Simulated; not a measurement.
Si3Ru2 (Pbcn, No. 60)

Calculation: PBEsol (plane waves, PAW).

Run with plane-wave cutoff 520 eV, 4×4×6 k mesh (along the axes of the cell as run), Fermi–Dirac smearing 0.01 eV, no spin polarisation, scalar-relativistic PAW data made under PBE.

Cell (relaxed at this level):

```
Ru2Si3
1.0
   11.02228     0.00000     0.00000
    0.00000     8.93698     0.00000
    0.00000     0.00000     5.51681
Si Ru
24 16
Direct
  0.36984   0.10738   0.60592
  0.63016   0.89262   0.39408
  0.13016   0.39262   0.10592
  0.86984   0.60738   0.89408
  0.86984   0.39262   0.39408
  0.13016   0.60738   0.60592
  0.63016   0.10738   0.89408
  0.36984   0.89262   0.10592
  0.18027   0.06299   0.91344
  0.81973   0.93701   0.08656
  0.31973   0.43701   0.41344
  0.68027   0.56299   0.58656
  0.68027   0.43701   0.08656
  0.31973   0.56299   0.91344
  0.81973   0.06299   0.58656
  0.18027   0.93701   0.41344
  0.42651   0.70729   0.55589
  0.57349   0.29271   0.44411
  0.07349   0.79271   0.05589
  0.92651   0.20729   0.94411
  0.92651   0.79271   0.44411
  0.07349   0.20729   0.55589
  0.57349   0.70729   0.94411
  0.42651   0.29271   0.05589
  0.50000   0.92494   0.75000
  0.50000   0.07506   0.25000
  0.00000   0.57506   0.25000
  0.00000   0.42494   0.75000
  0.50000   0.45918   0.75000
  0.50000   0.54082   0.25000
  0.00000   0.04082   0.25000
  0.00000   0.95918   0.75000
  0.25393   0.31265   0.76438
  0.74607   0.68735   0.23562
  0.24607   0.18735   0.26438
  0.75393   0.81265   0.73562
  0.75393   0.18735   0.23562
  0.24607   0.81265   0.76438
  0.74607   0.31265   0.73562
  0.25393   0.68735   0.26438
```

- band gap = 0.54 eV

Spin–orbit coupling is not included.

The computed numbers hold no vibrational or temperature effects.

Computing time: around 7 core-minutes (rough).

The program is a first-principles code.
